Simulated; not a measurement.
# Rh: response to strain

Base system: Rh in the fcc (Cu type) structure (space group Fm-3m, No. 225; a = 3.8320 Å; relaxed with 0.1 eV smearing). Axes: x, y, z lie along the cube axes.

Strains are applied to the cell and any free atomic positions relax.

Level of theory: plane-wave PAW DFT at the PBE level (unnamed code 420 eV), without spin-orbit coupling.

Candidates:
(a) uniaxial strain ε_zz = +0.50 %
(b) uniaxial strain ε_zz = +1.50 %
(c) uniaxial strain ε_zz = −1.00 %
(d) uniaxial strain ε_zz = +2.50 %

Notes on the quantities. energy relative to the base: free energy F.

Q: Order them by energy relative to the base, lowest first.

A: (a) uniaxial strain ε_zz = +0.50 % (+0.4 meV/atom), (c) uniaxial strain ε_zz = −1.00 % (+1.8 meV/atom), (b) uniaxial strain ε_zz = +1.50 % (+3.9 meV/atom), (d) uniaxial strain ε_zz = +2.50 % (+11 meV/atom)

Stability against distortions was not tested. The final runs are not spin-polarised. Rh lies near a magnetic instability that expansion can trigger; it was not tested.
